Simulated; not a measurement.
Defect: Al vacancy in ScAl3 (Pm-3m), neutral cell. Calculation: PBE, PAW (plane waves to 420 eV).

Cell of 32 host sites held at the relaxed PBE lattice; a 2×2×2 k-point mesh shifted by half a step; Fermi-Dirac width 0.10 eV, spin-restricted; finite-size errors left in. Static, classical nuclei. Forms of the defect that were not tried may lie lower.

Barriers: single points on a 4×4×4 k-point mesh shifted by half a step at the bands' geometries (they differ from the bands' own by up to 0.09 eV, and are uncertain by about as much).

The step: one Sc neighbour of the other sublattice jumps into the vacancy and becomes an antisite. Atoms about the jump, Cartesian Å from the middle of the jump, before and after:

```json
[
 {"atom": "Sc1", "x0": "-0.96", "y0": "0.00", "z0": "-0.96", "x1": "0.96", "y1": "0.00", "z1": "0.96"},
 {"atom": "Al2", "x0": "-0.93", "y0": "2.03", "z0": "1.11", "x1": "-0.99", "y1": "2.08", "z1": "1.11"},
 {"atom": "Al3", "x0": "1.11", "y0": "2.03", "z0": "-0.93", "x1": "1.11", "y1": "2.08", "z1": "-0.99"},
 {"atom": "Al4", "x0": "-0.93", "y0": "-2.04", "z0": "1.11", "x1": "-0.99", "y1": "-2.08", "z1": "1.11"},
 {"atom": "Al5", "x0": "1.11", "y0": "-2.03", "z0": "-0.93", "x1": "1.11", "y1": "-2.08", "z1": "-0.99"},
 {"atom": "Sc6", "x0": "-0.96", "y0": "0.00", "z0": "3.18", "x1": "-0.99", "y1": "0.00", "z1": "3.21"},
 {"atom": "Sc7", "x0": "3.18", "y0": "0.00", "z0": "-0.96", "x1": "3.22", "y1": "0.00", "z1": "-0.99"},
 {"atom": "Al8", "x0": "-3.00", "y0": "0.00", "z0": "1.11", "x1": "-2.89", "y1": "0.00", "z1": "1.05"},
 {"atom": "Al9", "x0": "1.11", "y0": "0.00", "z0": "-3.00", "x1": "1.05", "y1": "0.00", "z1": "-2.89"}
]
```

Give the saddle-point geometry and the barrier.


| atom | x | y | z |
|---|---|---|---|
| Sc1 | 0.19 | 0.00 | 0.19 |
| Al2 | -1.05 | 2.18 | 1.22 |
| Al3 | 1.23 | 2.18 | -1.06 |
| Al4 | -1.05 | -2.20 | 1.22 |
| Al5 | 1.23 | -2.20 | -1.05 |
| Sc6 | -0.99 | -0.01 | 3.18 |
| Sc7 | 3.19 | -0.01 | -1.00 |
| Al8 | -2.94 | -0.01 | 1.06 |
| Al9 | 1.07 | -0.01 | -2.94 |
It lies 1.81 eV above the start and 0.47 eV above the end. The saddle point's order was not checked, and it lies on a symmetry element of the cell, where a band can be held.
